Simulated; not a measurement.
## Al2Pt, response to strain

The reference is Al₂Pt (space group Fm-3m, No. 225; a = 5.9465 Å; relaxed with 0.1 eV smearing). Axes: x, y, z lie along the cube axes.

Strains are applied to the cell and any free atomic positions relax; under biaxial strain the out-of-plane vector relaxes too.

Computed with PBE, scalar-relativistic without spin-orbit coupling.

Notes on the quantities. in-plane stress: mean in-plane stress (compression positive).

```json
[
 {"variant": "biaxial strain −2.50 %, plane normal [111], relaxed out of plane", "out-of-plane strain": "+2.80 %", "in-plane stress": "+4.6 GPa"},
 {"variant": "biaxial strain −2.08 %, plane normal [111], relaxed out of plane", "out-of-plane strain": "+2.29 %", "in-plane stress": "+3.9 GPa"},
 {"variant": "biaxial strain −1.67 %, plane normal [111], relaxed out of plane", "out-of-plane strain": "+1.81 %", "in-plane stress": "+3.1 GPa"},
 {"variant": "biaxial strain −1.25 %, plane normal [111], relaxed out of plane", "out-of-plane strain": "+1.34 %", "in-plane stress": "+2.3 GPa"},
 {"variant": "biaxial strain −0.42 %, plane normal [111], relaxed out of plane", "out-of-plane strain": "?", "in-plane stress": "?"},
 {"variant": "biaxial strain +0.42 %, plane normal [111], relaxed out of plane", "out-of-plane strain": "-0.43 %", "in-plane stress": "-0.8 GPa"},
 {"variant": "biaxial strain +0.83 %, plane normal [111], relaxed out of plane", "out-of-plane strain": "-0.84 %", "in-plane stress": "-1.6 GPa"},
 {"variant": "biaxial strain +1.25 %, plane normal [111], relaxed out of plane", "out-of-plane strain": "-1.25 %", "in-plane stress": "-2.3 GPa"},
 {"variant": "biaxial strain +1.67 %, plane normal [111], relaxed out of plane", "out-of-plane strain": "-1.66 %", "in-plane stress": "-3.1 GPa"}
]
```

Task: Some entries are withheld; estimate them.

Result: 
- biaxial strain −0.42 %, plane normal [111], relaxed out of plane, out-of-plane strain: +0.44 %
- biaxial strain −0.42 %, plane normal [111], relaxed out of plane, in-plane stress: +0.8 GPa

Whether these cells are dynamically stable was not tested. The final runs are not spin-polarised.
